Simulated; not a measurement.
A 96-atom cell of O on the N site in wurtzite AlN, charge −1, off equilibrium (a step of a relaxation). All values below come from PBE, PAW (plane waves to 420 eV). 2×2×2 shifted k-points, no spin polarisation. The relaxation began from the geometry relaxed at the charge before, with small random moves. Other starts of this defect can end lower.

```
96
Lattice="9.391 0.000 0.000 0.000 10.844 0.000 0.000 0.000 10.036" Properties=species:S:1:pos:R:3 pbc="T T T"
Al    -0.027     1.803     5.032
Al     0.004     3.690     2.534
Al     1.606     0.874     2.554
Al     1.568     4.521     5.017
O      0.031     1.814     1.863
N     -0.012     3.627     4.452
N      1.541     0.902     4.393
N      1.556     4.495     1.878
Al    -0.007     1.841     9.920
Al     0.004     3.627     7.506
Al     1.573     0.904     7.505
Al     1.536     4.539    10.023
N     -0.006     1.809     6.924
N     -0.014     3.647     9.407
N      1.535     0.901     9.409
N      1.567     4.516     6.922
Al    -0.005     7.226     5.007
Al    -0.007     9.008     2.490
Al     1.572     6.334     2.497
Al     1.570     9.929     5.011
N      0.001     7.238     1.909
N     -0.002     9.032     4.411
N      1.570     6.328     4.415
N      1.591     9.963     1.916
Al    -0.004     7.231    10.024
Al     0.004     9.031     7.519
Al     1.560     6.330     7.522
Al     1.534     9.927    10.040
N     -0.005     7.226     6.927
N     -0.005     9.037     9.430
N      1.566     6.322     9.433
N      1.564     9.939     6.928
Al     3.137     1.814     5.018
Al     3.147     3.637     2.487
Al     4.699     0.904     2.499
Al     4.692     4.517     5.007
N      3.134     1.839     1.888
N      3.127     3.615     4.411
N      4.694     0.910     4.404
N      4.696     4.510     1.912
Al     3.124     1.820    10.056
Al     3.137     3.621     7.519
Al     4.694     0.907     7.521
Al     4.691     4.517    10.032
N      3.132     1.810     6.919
N      3.132     3.612     9.431
N      4.698     0.903     9.437
N      4.696     4.516     6.924
Al     3.131     7.228     5.004
Al     3.139     9.029     2.503
Al     4.698     6.321     2.498
Al     4.695     9.940     5.005
N      3.137     7.231     1.904
N      3.125     9.036     4.410
N      4.689     6.327     4.418
N      4.690     9.941     1.907
Al     3.135     7.231    10.028
Al     3.132     9.034     7.513
Al     4.695     6.324     7.513
Al     4.693     9.936    10.030
N      3.129     7.225     6.922
N      3.131     9.037     9.438
N      4.693     6.325     9.425
N      4.696     9.942     6.928
Al     6.248     1.810     5.014
Al     6.268     3.632     2.474
Al     7.761     0.861     2.516
Al     7.813     4.527     5.014
N      6.259     1.813     1.866
N      6.260     3.611     4.417
N      7.857     0.899     4.430
N      7.820     4.554     1.910
Al     6.267     1.829     9.992
Al     6.258     3.615     7.516
Al     7.820     0.896     7.505
Al     7.856     4.530    10.026
N      6.260     1.810     6.926
N      6.255     3.613     9.437
N      7.853     0.914     9.415
N      7.821     4.522     6.929
Al     6.262     7.232     5.006
Al     6.250     9.027     2.495
Al     7.819     6.331     2.497
Al     7.821     9.932     5.009
N      6.254     7.231     1.899
N      6.256     9.036     4.417
N      7.818     6.328     4.409
N      7.799     9.956     1.879
Al     6.255     7.232    10.029
Al     6.261     9.038     7.514
Al     7.819     6.327     7.517
Al     7.807     9.963    10.006
N      6.256     7.231     6.927
N      6.258     9.037     9.438
N      7.825     6.330     9.437
N      7.828     9.937     6.929
```

Task: Which atoms (counted from 1) feel the largest forces, and how much energy is released by the end of this relaxation?

Result: 
```csv
atom,Fx,Fy,Fz,size (eV/Å)
Al3,-0.14,0.61,-0.89,1.09
N7,0.37,0.09,1.00,1.07
N71,-0.98,-0.13,-0.24,1.02
Al18,0.08,1.00,0.17,1.01
Al67,0.58,0.74,0.00,0.94
```
Relaxation lowers the energy by 1.21 eV.
